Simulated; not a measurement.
An input (PBE, no spin-orbit coupling, earlier PAW set):

Input:
```yaml
crystal:
  lattice:
    - [2.1250822861, 1.2269168299, 7.5805455122]
    - [-2.1250822861, 1.2269168299, 7.5805455122]
    - [0, -2.4538336599, 7.5805455122]
  atoms:
    - { symbol: Cs, position: [0.2666750667, 0.2666750667, 0.2666750667] }
    - { symbol: Cs, position: [0.7333249333, 0.7333249333, 0.7333249333] }
    - { symbol: O, position: [0, 0, 0] }
basis: { ecutwfc: 420, ecutrho_ratio: 4, xc_grid: 2, fft_grid_basis: typed }
kpoints: { mp_grid: { grid: [9, 9, 9] } }
hamiltonian:
  xc: pbe
  dispersion: none
  pseudopotentials: { paw: { folder: ./paw }, kind: paw }
scf: { occupations: { method: fermi_dirac, width: 0.05 }, convergence: { dr2_threshold: 0.0000000003 } }
output: { forces: true, stress: true }
checkpoint: { write: state.ck, write_every: 1000 }
```

### Question
Which symmetry and how many k-points will the program report, and about how many plane waves at Γ?

### Answer
Space group R-3m (ITA 166) with 12 operations, k-points 85 of 729, and 2317 plane waves at Γ.

Whether these cells are dynamically stable was not tested. The cell is Cs2O (space group R-3m, No. 166).
